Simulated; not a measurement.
Band offset of GaN/BeS (110) on GaN by the potential line-up, from a (110) superlattice of 7 layers of GaN and 7 of BeS (both in the zinc blende type), in-plane lattice that of GaN, which compresses BeS strongly (in-plane stresses of 14 and 20 GPa), so its edges and gap below are those of the strained crystal, not of free BeS; the cell holds Ga7N7Be7S7 (GaN held in this type, which need not be the stable form). Offsets are the edge of BeS less that of GaN.

Methods: PBE (plane waves to 420 eV, PAW); HSE06 (plane waves to 420 eV, PAW). Geometries and values that name no level are of the first. No spin–orbit coupling; PBE gaps are too small against experiment. Its k-point mesh 7×5×1, Fermi–Dirac width 0.01 eV. HSE06 ran on meshes of its own (6×5×6); its edges and gaps are taken over the mesh and over extra points off it, mostly where PBE has its edges.

```csv
quantity (eV),GaN,BeS
valence edge over the bulk's mean potential (HSE06),3.290,3.440
conduction edge over the same (HSE06),6.040,6.194
```

In the superlattice the mean electrostatic potential energy in BeS lies +0.996 eV against that in GaN (PBE).

Work out the offsets and the type of alignment.

Valence: 3.440 − (3.290) + (+0.996) = +1.15 eV. Conduction: 6.194 − (6.040) + (+0.996) = +1.15 eV. The junction is type II (staggered).
